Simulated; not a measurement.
**Worked example: self-consistent single point of the (110) slab of NaI (cut from a parent of space group no. 225; 16 atoms in the cell) in the unnamed code**

Computed with PBE, PAW files (plane waves; the unnamed code).

Input as run:

Unnamed-code input:
```yaml
# NaI
crystal:
  lattice:
    - [6.37229300, 0.00000000, 0.00000000]
    - [0.00000000, 9.01178300, 0.00000000]
    - [0.00000000, 0.00000000, 22.82780000]
  atoms:
    - { symbol: Na, position: [0.00000000, 0.62500000, 0.45014900] }
    - { symbol: Na, position: [0.50000000, 0.37500000, 0.35045000] }
    - { symbol: Na, position: [0.50000000, 0.87500000, 0.35045000] }
    - { symbol: Na, position: [0.00000000, 0.12500000, 0.45014900] }
    - { symbol: Na, position: [0.00000000, 0.12500000, 0.64955000] }
    - { symbol: Na, position: [0.50000000, 0.87500000, 0.54985100] }
    - { symbol: Na, position: [0.50000000, 0.37500000, 0.54985100] }
    - { symbol: Na, position: [0.00000000, 0.62500000, 0.64955000] }
    - { symbol: I, position: [0.00000000, 0.87500000, 0.35045000] }
    - { symbol: I, position: [0.50000000, 0.12500000, 0.45014900] }
    - { symbol: I, position: [0.50000000, 0.62500000, 0.45014900] }
    - { symbol: I, position: [0.00000000, 0.37500000, 0.35045000] }
    - { symbol: I, position: [0.00000000, 0.37500000, 0.54985100] }
    - { symbol: I, position: [0.50000000, 0.62500000, 0.64955000] }
    - { symbol: I, position: [0.50000000, 0.12500000, 0.64955000] }
    - { symbol: I, position: [0.00000000, 0.87500000, 0.54985100] }
kpoints:
  mp_grid: { grid: [4, 3, 1] }
hamiltonian:
  xc: pbe
  pseudopotentials: { paw: { folder: ./paw }, kind: paw }
scf:
  occupations: { method: methfessel_paxton, width: 0.05 }
output:
  forces: true
  eigenvalues: true
  stress: true
```

Log, with long lists cut:

```
WARN basis.ecutwfc = 420 eV, the default
WARN dft: RAYON_NUM_THREADS=1 ignored (pool sized by the plan → 1); use --threads N
Pseudopotentials: kind: paw
Pseudopotential: Na, paw, valence charge 9
Pseudopotential: I, paw, valence charge 17
Crystal: 16 atoms, lattice volume = 1310.903 Å³
Basis set: ecut = 420 eV, 25619 PW (Γ), exchange–correlation on 90×128×320 points (8 copies of the dense FFT grid, shifted against one another)
Bands: 125, of which v1, the nominal top of the filled ones, is band 104 counted from 1 (103 counted from 0)
Symmetry: 16 space group operations
Space group: Pmmn (ITA 59), of the structure as read, at distance tolerance 1.1e-4 Å
k-points: 6 of 12
Initial density: superposition of atomic densities (neutral atoms: chi_scale 0, normalization atom)
Initial wavefunctions: pseudopotential atomic-orbital guess
Eigensolver: davidson
Functional: x = pbe(κ = 0.804, μ = 0.2195149727645171), c = pbe(β = 0.06672455060314922)
iter 1 solved again at ethr=2.21e-3 eV; its pass at ethr=3.10e-3 eV (dr2=4.61e0 eV) is discarded
SCF iter   1: F=—  HF=-72015.787576 eV  |F-HF|=—  |Δ(HF+E_count)|=         —  Δρ=9.31e-3  dr2=4.59e0  ethr=2.21e-3  ⟨swp⟩=2.3  Hψ=5311  notcnv=0
all-band conjugate gradients solve this SCF's bands
preconditioner: auto → Resta (q_TF=auto, 2.007 Å⁻¹)
SCF iter   2: F=—  HF=-72014.419048 eV  |F-HF|=—  |Δ(HF+E_count)|=    1.37e0  S|Δr|=    0.00e0  Δρ=4.17e-3  dr2=6.95e-1  ethr=2.21e-3  ⟨swp⟩=3.3  Hψ=1919  notcnv=0  defer=94
SCF iter   3: F=—  HF=-72014.315851 eV  |F-HF|=—  |Δ(HF+E_count)|=   1.03e-1  S|Δr|=    0.00e0  Δρ=1.59e-3  dr2=5.30e-2  ethr=3.34e-4  ⟨swp⟩=3.5  Hψ=894  notcnv=0  defer=94
SCF iter   4: F=—  HF=-72014.332354 eV  |F-HF|=—  |Δ(HF+E_count)|=   1.65e-2  S|Δr|=    0.00e0  Δρ=5.41e-4  dr2=7.61e-3  ethr=2.55e-5  ⟨swp⟩=3.2  Hψ=1093  notcnv=0  defer=94
SCF iter   5: F=—  HF=-72014.335046 eV  |F-HF|=—  |Δ(HF+E_count)|=   2.69e-3  S|Δr|=    0.00e0  Δρ=1.20e-4  dr2=3.81e-4  ethr=3.66e-6  ⟨swp⟩=2.0  Hψ=857  notcnv=0  defer=94
SCF iter   6: F=—  HF=-72014.335195 eV  |F-HF|=—  |Δ(HF+E_count)|=   1.49e-4  S|Δr|=    0.00e0  Δρ=3.42e-5  dr2=1.31e-5  ethr=1.83e-7  ⟨swp⟩=2.2  Hψ=1176  notcnv=0  defer=94
SCF iter   7: F=—  HF=-72014.335261 eV  |F-HF|=—  |Δ(HF+E_count)|=   6.60e-5  S|Δr|=    0.00e0  Δρ=9.56e-6  dr2=2.04e-6  ethr=6.30e-9  ⟨swp⟩=2.0  Hψ=1279  notcnv=0  defer=94
SCF iter   8: F=—  HF=-72014.335261 eV  |F-HF|=—  |Δ(HF+E_count)|=   1.95e-7  S|Δr|=    0.00e0  Δρ=2.43e-6  dr2=1.17e-7  ethr=9.81e-10  ⟨swp⟩=2.0  Hψ=1226  notcnv=0  defer=94
SCF iter   9: F=-72014.335261 eV  HF=-72014.335261 eV  |F-HF|=1.04e-8  |Δ(HF+E_count)|=   1.34e-7  S|Δr|=    0.00e0  Δρ=6.93e-7  dr2=1.63e-8  ethr=4.81e-11  ⟨swp⟩=20.3  Hψ=5024  notcnv=0
SCF 1 converged in 9 iterations: F = -72014.335261 eV  dr2 = 1.63e-8
SCF converged after 9 iterations
Stability not checked (fill_not_monotonic)
Free energy (F): -72014.335261 eV
Harris-Foulkes:  -72014.335261 eV  (|F-HF|=1.04e-8)
Internal energy: -72014.335261 eV  (E = F + TS)
E sigma→0 (E₀):  -72014.335261 eV
Fermi energy:    -0.082022 eV
Step filling:    the computed levels leave a gap of 3.0314 eV = 60.6 smearing widths
--- Per-component energies (eV) ---
  E_band       = -5943.372038
  E_kinetic    = 2179.701037
  E_local      = -126121.719551  (includes V_loc(G=0)·N_el)
  E_nonlocal   = 3155.809146
  E_hartree    = 59773.780197
  E_xc         = -1160.059918
  E_vxc        = -1269.821693  (∫ρ·V_xc dr)
  E_paw        = -40625.464320  (= ΣΔE_a)
  E_vpaw       = -3434.848782  (= ΣTr[D̂ρ^β])
  E_aug_tail   = -0.019692  (compensation charges beyond the density's cutoff)
  E_ewald      = 30783.637840
  E_smearing   = -0.000000  (= −TS)
  E_closure    = 0.000000  (closes the sum)
  Σ components = -72014.335261   (vs F -72014.335261, Δ=0.00e0)
--- Forces (eV/Å), atoms counted from 1 ---
  atom   1  Na    -0.00000000     0.00000000    -0.13983266
  atom   2  Na    -0.00000000    -0.00000000     0.24313365
  atom   3  Na    -0.00000000    -0.00000000     0.24313365
  atom   4  Na    -0.00000000     0.00000000    -0.13983266
  atom   5  Na     0.00000000     0.00000000    -0.24313365
  atom   6  Na     0.00000000    -0.00000000     0.13983266
  atom   7  Na     0.00000000     0.00000000     0.13983266
  atom   8  Na     0.00000000     0.00000000    -0.24313365
  atom   9  I     -0.00000000     0.00000000    -0.16535263
  atom  10  I     -0.00000000    -0.00000000    -0.18098049
  atom  11  I     -0.00000000    -0.00000000    -0.18098049
  atom  12  I     -0.00000000     0.00000000    -0.16535263
  atom  13  I      0.00000000     0.00000000     0.18098049
  atom  14  I      0.00000000    -0.00000000     0.16535263
  atom  15  I      0.00000000    -0.00000000     0.16535263
  atom  16  I      0.00000000     0.00000000     0.18098049
  max |Σ_I F_I| component: 2.78e-17 eV/Å
--- Stress (GPa, compression-positive) ---
       -0.241927       0.000000       0.000000
        0.000000       0.472798       0.000000
        0.000000       0.000000       0.048620
  P = ⅓ Tr σ = 0.0932 GPa (0.932 kbar)
  The stress holds the Pulay correction. Without it, at fixed plane waves, as pw.x and ABINIT print it: P = 0.0899 GPa
--- Band table (eV; the first three rows and the last of 6) ---
  k-point 0: bands = ["-53.1032", "-53.1032", "-53.1032", "-53.1032", "-52.2568", "-52.2567", "-52.2567", "-52.2567", "-45.0834", "-45.0834", "-45.0834", "-45.0833", "-45.0826", "-45.0826", "-45.0826", "-45.0826", "-45.0770", "-45.0769", "-45.0769", [...]
  k-point 1: bands = ["-53.1032", "-53.1032", "-53.1032", "-53.1032", "-52.2568", "-52.2567", "-52.2567", "-52.2567", "-45.0834", "-45.0834", "-45.0834", "-45.0834", "-45.0826", "-45.0826", "-45.0826", "-45.0826", "-45.0770", "-45.0769", "-45.0769", [...]
  k-point 2: bands = ["-53.1032", "-53.1032", "-53.1032", "-53.1032", "-52.2568", "-52.2567", "-52.2567", "-52.2567", "-45.0834", "-45.0834", "-45.0834", "-45.0834", "-45.0826", "-45.0826", "-45.0826", "-45.0826", "-45.0769", "-45.0769", "-45.0769", [...]
  k-point 5: bands = ["-53.1032", "-53.1032", "-53.1032", "-53.1032", "-52.2567", "-52.2567", "-52.2567", "-52.2567", "-45.0834", "-45.0834", "-45.0834", "-45.0834", "-45.0826", "-45.0826", "-45.0826", "-45.0826", "-45.0769", "-45.0769", "-45.0769", [...]
```

The run converged in 9 iterations.

The starting cell comes from a database of computed structures (which also holds hypothetical and non-ambient phases and stackings), without a prior relaxation at this level. The slab is cut from that crystal, and its faces are unrelaxed. Its lattice was rescaled in the plane by a random factor within 2.5 % of one. Spin-orbit coupling is off. Spin polarisation is off, though cut faces can carry moments; a gap of a slab can lie between surface states.

Cost on one core of a shared machine: roughly 60 s.
